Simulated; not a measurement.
Take Mg2Si (space group Fm-3m, No. 225; a = 6.365 Å) as the base. Axes: x, y, z lie along the cube axes.

(Cell as relaxed with PBE.)

Levels (PAW): PBE (420 eV, no SOC); PBEsol (420 eV, spin-orbit coupling left out).

Each level relaxes its own structure.

```csv
base,PBE,PBEsol
volume per atom,21.49 Å³,21.10 Å³
lattice parameter a,6.365 Å,6.326 Å
band gap,0.22 eV,0.12 eV
```

Perturbation: tensor shear ε_xy = −0.46 % (engineering shear γ = -0.0092); the atoms relax in the strained cell.

| quantity | PBE | PBEsol |
|---|---|---|
| smallest direct gap | 1.81 eV | 1.84 eV |
| valley order (the lowest conduction-band minima on the path, energy above the VBM, named in the base's zone) | X along [001] 0.18 eV; X along [010] 0.19 eV; L along [111] 1.19 eV; L along [1-1-1] 1.25 eV | X along [001] 0.08 eV; X along [010] 0.09 eV; L along [111] 1.22 eV; L along [1-1-1] 1.28 eV |
| stress (xx, yy, zz, yz, xz, xy; compression positive) | (0.00, 0.00, 0.00, 0.00, 0.00, 0.41) GPa | (0.00, 0.00, 0.00, 0.00, 0.00, 0.42) GPa |

PBE's smallest direct gap lies 0.03 eV below PBEsol's; both order the valleys alike. Neither level is exact; PBEsol is the comparison here, not a measurement.

Gaps are Kohn–Sham eigenvalue differences; semilocal functionals usually give less than the measured gap. Whether these cells are dynamically stable was not tested. A zero or small gap of Mg2Si can be the functional's error rather than a property of the material.
